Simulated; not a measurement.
A computed series for ZrN: response to strain

The reference is ZrN in the rock salt structure (space group Fm-3m, No. 225; a = 4.553 Å; relaxed with 0.1 eV smearing). Axes: x, y, z lie along the cube axes.

Strains are applied to the cell and any free atomic positions relax.

All numbers come from Kohn–Sham DFT with the PBEsol functional, run with PAW and 420 eV plane waves, no spin-orbit coupling, earlier PAW set.

Candidates:
(a) isotropic strain +2.01 %
(b) isotropic strain +1.47 %
(c) uniaxial strain ε_xx = +0.51 %
(d) strain tensor (xx, yy, zz, yz, xz, xy) = (+0.08, +1.04, −0.33, +1.07, +0.88, +0.17) %
(e) strain tensor (xx, yy, zz, yz, xz, xy) = (−0.52, +0.13, +2.65, +0.27, +1.48, +0.25) %

Notes on the quantities. energy relative to the base: free energy F.

Task: Order them by energy relative to the base, lowest first.

Result: (c) uniaxial strain ε_xx = +0.51 % (+0.5 meV/atom), (d) strain tensor (xx, yy, zz, yz, xz, xy) = (+0.08, +1.04, −0.33, +1.07, +0.88, +0.17) % (+5.8 meV/atom), (e) strain tensor (xx, yy, zz, yz, xz, xy) = (−0.52, +0.13, +2.65, +0.27, +1.48, +0.25) % (+17 meV/atom), (b) isotropic strain +1.47 % (+18 meV/atom), (a) isotropic strain +2.01 % (+34 meV/atom)

Stability against distortions was not tested. The final runs are not spin-polarised. An odd electron count without spin: ZrN.
